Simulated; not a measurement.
**The (100) surface of silicon, from a spin-polarised start, 2 pairs of surface atoms bonded, no caps (bottom of the slab: built like the top, H on every dangling bond, free)**

Level of theory: PBE (plane waves to 420 eV, PAW).

Set-up: 44 atoms, 14.0 Å thick at the start with caps and adatoms; mesh 4x4x1; 0.025 eV smearing; dipole correction on; 8 atoms held, the rest relaxed; start symmetry kept, larger cells not searched; spin-polarised from one start with parallel moments (other orders not tried), no spin-orbit, no U. The starting moment vanished. In PBE it lies 0.03 eV a 1x1 cell over the lowest computed structure of the same composition (unpaired: 0 pairs of surface atoms bonded, no caps, spin-polarised start).

| Quantity | Result |
|---|---|
| gap of the slab on its k-mesh | 0.29 eV |
| highest filled level below the top vacuum level | 5.02 eV |
| energy released by relaxation | 2.45 eV |
| magnetic moment of the cell | 0.00 μB |
| cost | around 30 core-minutes (rough) |
